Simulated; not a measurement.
LaBi: response to strain

Base system: LaBi in the rock salt structure (space group Fm-3m, No. 225; relaxed with 0.1 eV smearing).

```yaml
crystal:
  lattice:
    - [0.00000, 3.27801, 3.27801]
    - [3.27801, 0.00000, 3.27801]
    - [3.27801, 3.27801, 0.00000]
  atoms:
    - { symbol: La, position: [0.50000, 0.50000, 0.50000] }
    - { symbol: Bi, position: [0.00000, 0.00000, 0.00000] }
```

Cartesian axes are those of the cell as printed.

Strains are applied to the cell and any free atomic positions relax; under biaxial strain the out-of-plane vector relaxes too.

All numbers come from PBEsol (plane waves to 420 eV, PAW, without spin-orbit coupling).

Notes on the quantities. energy relative to the base: free energy F; pressure: mean of the normal stresses, compression positive.

```json
[
 {"change": "base", "energy relative to the base": "0 meV/atom", "space group": "Fm-3m (No. 225)", "pressure": "0.0 GPa", "shortest interatomic distance": "3.278 Å"},
 {"change": "biaxial strain −3.52 %, plane normal [110], relaxed out of plane", "energy relative to the base": "[?]", "space group": "Immm (No. 71)", "pressure": "2.6 GPa", "shortest interatomic distance": "[?]"},
 {"change": "isotropic strain −4.77 %", "energy relative to the base": "+139 meV/atom", "space group": "Fm-3m (No. 225)", "pressure": "10.6 GPa", "shortest interatomic distance": "3.122 Å"},
 {"change": "uniaxial strain ε_zz = −0.71 %", "energy relative to the base": "+0.8 meV/atom", "space group": "I4/mmm (No. 139)", "pressure": "0.4 GPa", "shortest interatomic distance": "3.255 Å"},
 {"change": "uniaxial strain ε_zz = +0.88 %", "energy relative to the base": "[?]", "space group": "I4/mmm (No. 139)", "pressure": "-0.4 GPa", "shortest interatomic distance": "3.278 Å"},
 {"change": "tensor shear ε_xy = +2.22 %", "energy relative to the base": "+3.4 meV/atom", "space group": "Immm (No. 71)", "pressure": "0.0 GPa", "shortest interatomic distance": "3.278 Å"}
]
```

Some entries are withheld; estimate them.


- biaxial strain −3.52 %, plane normal [110], relaxed out of plane, energy relative to the base: +29 meV/atom
- biaxial strain −3.52 %, plane normal [110], relaxed out of plane, shortest interatomic distance: 3.163 Å
- uniaxial strain ε_zz = +0.88 %, energy relative to the base: +1.1 meV/atom

Whether these cells are dynamically stable was not tested.

The program is a code for electronic structure.
